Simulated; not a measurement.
Starting geometry of a relaxation of a model of amorphous Zr20O41Mg, as a machine-learned potential (CHGNet) left it. It is a model cell: composition and starting density were chosen by hand, and all elements were melted together.

```yaml
crystal:
  lattice:
    - [9.26128, 0.00000, 0.00000]
    - [0.00000, 9.26128, 0.00000]
    - [0.00000, 0.00000, 9.26128]
  atoms:
    - { symbol: Zr, position: [0.32018, 0.24395, 0.07488] }
    - { symbol: Zr, position: [0.65254, 0.87762, 0.70671] }
    - { symbol: Zr, position: [0.20954, 0.99466, 0.79088] }
    - { symbol: Zr, position: [0.93771, 0.26327, 0.67108] }
    - { symbol: Zr, position: [0.60213, 0.26297, 0.79255] }
    - { symbol: Zr, position: [0.35011, 0.77213, 0.52755] }
    - { symbol: Zr, position: [0.27733, 0.41280, 0.69916] }
    - { symbol: Zr, position: [0.75874, 0.58014, 0.54026] }
    - { symbol: Zr, position: [0.64644, 0.34552, 0.19652] }
    - { symbol: Zr, position: [0.36447, 0.15028, 0.46061] }
    - { symbol: Zr, position: [0.38564, 0.57450, 0.99664] }
    - { symbol: Zr, position: [0.00954, 0.89128, 0.50319] }
    - { symbol: Zr, position: [0.02050, 0.63031, 0.78222] }
    - { symbol: Zr, position: [0.15933, 0.88704, 0.16658] }
    - { symbol: Zr, position: [0.98670, 0.38432, 0.02174] }
    - { symbol: Zr, position: [0.81096, 0.65609, 0.16895] }
    - { symbol: Zr, position: [0.03520, 0.24245, 0.32909] }
    - { symbol: Zr, position: [0.86349, 0.03372, 0.04216] }
    - { symbol: Zr, position: [0.51586, 0.90636, 0.04173] }
    - { symbol: Zr, position: [0.69394, 0.05586, 0.38707] }
    - { symbol: O, position: [0.81932, 0.71509, 0.72004] }
    - { symbol: O, position: [0.86436, 0.20116, 0.47207] }
    - { symbol: O, position: [0.43579, 0.89940, 0.81952] }
    - { symbol: O, position: [0.13021, 0.78301, 0.65724] }
    - { symbol: O, position: [0.97231, 0.50710, 0.58597] }
    - { symbol: O, position: [0.06899, 0.18741, 0.09841] }
    - { symbol: O, position: [0.28659, 0.55249, 0.52582] }
    - { symbol: O, position: [0.00060, 0.44876, 0.25225] }
    - { symbol: O, position: [0.45355, 0.42202, 0.14331] }
    - { symbol: O, position: [0.46961, 0.44154, 0.83422] }
    - { symbol: O, position: [0.06098, 0.40039, 0.80821] }
    - { symbol: O, position: [0.07748, 0.93363, 0.95470] }
    - { symbol: O, position: [0.24990, 0.60760, 0.81858] }
    - { symbol: O, position: [0.69624, 0.51789, 0.33060] }
    - { symbol: O, position: [0.64026, 0.09115, 0.66000] }
    - { symbol: O, position: [0.48659, 0.94972, 0.42866] }
    - { symbol: O, position: [0.26648, 0.98162, 0.57331] }
    - { symbol: O, position: [0.14420, 0.27345, 0.54783] }
    - { symbol: O, position: [0.96944, 0.62084, 0.99629] }
    - { symbol: O, position: [0.55620, 0.22394, 0.36313] }
    - { symbol: O, position: [0.01068, 0.04394, 0.68165] }
    - { symbol: O, position: [0.18927, 0.76425, 0.36293] }
    - { symbol: O, position: [0.60559, 0.69932, 0.07420] }
    - { symbol: O, position: [0.26320, 0.25452, 0.29750] }
    - { symbol: O, position: [0.77361, 0.45470, 0.05650] }
    - { symbol: O, position: [0.71535, 0.93307, 0.91200] }
    - { symbol: O, position: [0.78917, 0.90886, 0.51960] }
    - { symbol: O, position: [0.73739, 0.39268, 0.67275] }
    - { symbol: O, position: [0.84950, 0.21773, 0.88709] }
    - { symbol: O, position: [0.26889, 0.19315, 0.85256] }
    - { symbol: O, position: [0.81999, 0.18644, 0.20969] }
    - { symbol: O, position: [0.54740, 0.18955, 0.00728] }
    - { symbol: O, position: [0.55915, 0.70185, 0.58777] }
    - { symbol: O, position: [0.90287, 0.69585, 0.39644] }
    - { symbol: O, position: [0.32845, 0.76309, 0.08862] }
    - { symbol: O, position: [0.08071, 0.02007, 0.34005] }
    - { symbol: O, position: [0.92899, 0.85178, 0.15894] }
    - { symbol: O, position: [0.21145, 0.43898, 0.04446] }
    - { symbol: O, position: [0.33496, 0.02465, 0.13026] }
    - { symbol: O, position: [0.43465, 0.27363, 0.62473] }
    - { symbol: O, position: [0.67334, 0.96454, 0.18737] }
    - { symbol: Mg, position: [0.09273, 0.56948, 0.41032] }
```

Method: PBE, scalar-relativistic without spin-orbit coupling (plane waves to 420 eV, PAW). Sampling: the zone centre alone; Fermi-Dirac width 0.02 eV; no spin polarisation. The cell may change its shape at fixed volume.

Bonds are counted up to Zr-Zr 3.41 Å, Zr-O 2.82 Å, Zr-Mg 3.30 Å, O-O 1.58 Å, O-Mg 2.48 Å, Mg-Mg 3.19 Å. Two cations that share two anions don't count as bonded, nor two that share one unless they lie closer than Zr-Zr 3.32 Å, Zr-Mg 3.21 Å, Mg-Mg 3.10 Å.

What does the relaxation do?

The energy falls by 41 meV/atom in 27 steps, and the largest force component goes from 0.54 to 0.025 eV/Å. The run converged. Stress components of up to 1.2 GPa stay. Mean coordination at one set of cut-offs (metal atoms count anions alone where O, N, F or Cl are present): Zr 6.50 to 6.55, O 3.29 to 3.32, Mg 5.00 to 5.00.

How do the atoms move (Å, apart from the cell's own change and a common shift)?


| atom | dx | dy | dz |
|---|---|---|---|
| O59 | -0.04 | 0.03 | -1.03 |
| O54 | 0.60 | 0.19 | -0.75 |
| Zr14 | -0.52 | -0.72 | 0.02 |
| O61 | -0.78 | -0.01 | 0.21 |
| O25 | -0.05 | 0.72 | -0.11 |
| O57 | -0.66 | 0.11 | -0.30 |
| O36 | 0.28 | 0.14 | 0.58 |
| O35 | 0.53 | 0.26 | 0.03 |
| O44 | 0.14 | -0.49 | -0.04 |
| O23 | -0.05 | -0.14 | -0.42 |
| Zr6 | -0.01 | -0.16 | 0.40 |
| O56 | -0.13 | -0.28 | -0.29 |
| O46 | -0.26 | 0.29 | -0.05 |
| O28 | 0.18 | -0.33 | 0.09 |
| O31 | -0.24 | 0.23 | -0.10 |
| O39 | 0.18 | 0.07 | 0.29 |
| O52 | 0.04 | 0.34 | 0.02 |
| O42 | 0.26 | 0.00 | 0.21 |
| Zr2 | 0.08 | 0.23 | -0.21 |
| O50 | -0.24 | 0.17 | -0.12 |
| O32 | -0.14 | -0.28 | -0.02 |
| O21 | -0.08 | 0.19 | 0.21 |
| O47 | 0.17 | -0.15 | -0.19 |
| Zr18 | 0.15 | 0.03 | -0.24 |
| Zr13 | 0.01 | 0.26 | 0.12 |
| O29 | 0.01 | 0.01 | 0.28 |
| Zr4 | 0.00 | -0.26 | 0.04 |
| Zr5 | 0.13 | 0.20 | 0.10 |
| O51 | -0.07 | -0.21 | -0.12 |
| Zr17 | 0.12 | -0.22 | -0.07 |
| Zr8 | -0.11 | -0.02 | 0.23 |
| Zr10 | 0.17 | -0.13 | 0.14 |
| O43 | -0.16 | -0.08 | -0.18 |
| O34 | 0.19 | 0.16 | 0.04 |
| O24 | 0.10 | 0.12 | 0.19 |
| Zr11 | 0.02 | -0.05 | 0.24 |
| Zr12 | 0.23 | -0.01 | -0.06 |
| O37 | -0.17 | 0.16 | -0.03 |
| Zr19 | -0.12 | -0.12 | -0.15 |
| O27 | -0.01 | -0.05 | 0.22 |
| O22 | 0.13 | -0.12 | -0.10 |
| O55 | -0.18 | -0.02 | 0.08 |
| Zr16 | -0.17 | 0.00 | -0.08 |
| O60 | 0.05 | -0.05 | 0.17 |
| O40 | 0.16 | -0.02 | 0.08 |
| Zr7 | -0.08 | -0.03 | 0.15 |
| O33 | -0.02 | -0.02 | 0.17 |
| Zr3 | 0.05 | 0.02 | 0.16 |
| O41 | -0.05 | -0.05 | 0.16 |
| O30 | -0.01 | 0.06 | 0.14 |
| O48 | 0.05 | 0.14 | 0.04 |
| O26 | -0.01 | 0.01 | -0.14 |
| O58 | 0.04 | -0.13 | -0.03 |
| O49 | 0.02 | 0.12 | 0.03 |
| O38 | -0.09 | 0.09 | 0.00 |
| Zr9 | 0.04 | -0.05 | 0.11 |
| Zr20 | 0.09 | -0.06 | -0.03 |
| O53 | 0.07 | 0.04 | -0.08 |
| Mg62 | 0.09 | -0.05 | -0.01 |
| Zr1 | 0.02 | -0.04 | -0.03 |
| O45 | 0.01 | -0.04 | 0.03 |
| Zr15 | 0.04 | 0.01 | 0.00 |
